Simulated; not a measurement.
Take Be in the bcc (W type) structure (space group Im-3m, No. 229; a cell from a computed database, its experimental status unchecked; relaxed with 0.1 eV smearing) as the base.

```xyz
1
Lattice="-1.2466 1.2466 1.2466 1.2466 -1.2466 1.2466 1.2466 1.2466 -1.2466" Properties=species:S:1:pos:R:3 pbc="T T T"
Be     0.0000     0.0000     0.0000
```

Cartesian axes are those of the cell as printed.

Level of theory: PBEsol (PAW, scalar-relativistic without spin-orbit coupling).

For the base:

The shortest interatomic distance comes out as 2.159 Å.

It is then changed as follows: the cell is stretched by 0.80 % along z with no lateral relaxation, atoms relaxed at fixed cell.

**Question.** What happens to the stress?

**Answer.** The stress (xx, yy, zz, yz, xz, xy; compression positive) comes out as (-0.7, -0.7, -1.5, 0.0, 0.0, 0.0) GPa.

The base is relaxed to zero stress; only the changed cell carries an imposed strain. No phonon test of stability was made. This is not the structure that Be has at room temperature and ambient pressure.
